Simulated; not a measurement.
**Hypothetical zinc blende YAs: pressure series**

Take YAs in the zinc blende structure (space group F-43m, No. 216; a = 6.391 Å; a hypothetical phase, not in the database extracts checked) as the base.

Cell and atoms are relaxed at each pressure.

Level of theory: PBEsol, PAW, 420 eV (no spin-orbit coupling).

Two rows of this table had their results exchanged by mistake.

```tsv
pressure	volume per atom (Å³)	shortest distance (Å)	band gap
pressure −2 GPa	34.02	2.806	1.52 eV
pressure −1 GPa	33.28	2.786	1.50 eV
pressure 3 GPa	17.55	2.250	zero
pressure 7 GPa	29.29	2.670	1.34 eV
pressure 15 GPa	26.81	2.592	1.20 eV
pressure 30 GPa	23.80	2.491	0.94 eV
pressure 50 GPa	21.25	2.399	0.53 eV
pressure 75 GPa	19.13	2.316	zero
pressure 100 GPa	30.99	2.720	1.42 eV
```

Problem. Which two?

Solution. The rows for pressure 3 GPa and pressure 100 GPa: the volume has to fall steadily with pressure, so 30.99 Å³ belongs to pressure 3 GPa and 17.55 Å³ to pressure 100 GPa.

The mesh was chosen for an insulator and is coarse for the gapless case. Load acts through the strain it causes; cell and atoms are relaxed under it. Whether these cells are dynamically stable was not tested. No other phases were tried under pressure. The final runs are not spin-polarised. Gaps under 0.05 eV, about the width of the smearing, are given as zero. A zero or small gap of YAs under pressure 75 GPa and YAs under pressure 100 GPa can be the functional's error rather than a property of the material.
